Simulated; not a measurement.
The reference is PtS2 in the CdI2 type structure (space group P-3m1, No. 164; a = 3.559 Å, c = 4.385 Å, as relaxed with the functional below; the layers have collapsed towards each other, and c is far shorter than in real PtS2). Axes: x lies along a and z along c of the hexagonal cell.

Computed with PBEsol-D3(BJ) (PAW; 420 eV plane waves; no spin-orbit coupling).

For the base:

| Quantity | Result |
|---|---|
| Band gap | zero |
| Volume per atom | 16.04 Å³ |

Now apply this change: uniaxial stress, 2 GPa compression along z, with the cell and atoms free to relax against it.

Problem. What does the calculation give for the energy relative to the base after the change?

Solution. The energy grows by 2.4 meV/atom.

Problem. Predict the new band gap.

Solution. The band gap is still zero.

Problem. Estimate the effect on the volume per atom.

Solution. The volume per atom falls by 0.28 Å³ (16.04 Å³ → 15.76 Å³).

Without a gap, meshes like the base's 15×15×11 leave anisotropic stresses uncertain by several tenths of a GPa, and small strain energies with them. Load acts through the strain it causes; cell and atoms are relaxed under it. Stability under load was not tested beyond the relaxation. The final runs are not spin-polarised. Real PtS2 is a layered semiconductor with weakly bound, wider-spaced layers. The zero gap and the response to load here belong to the collapsed structure that this functional gives, not to the real material.
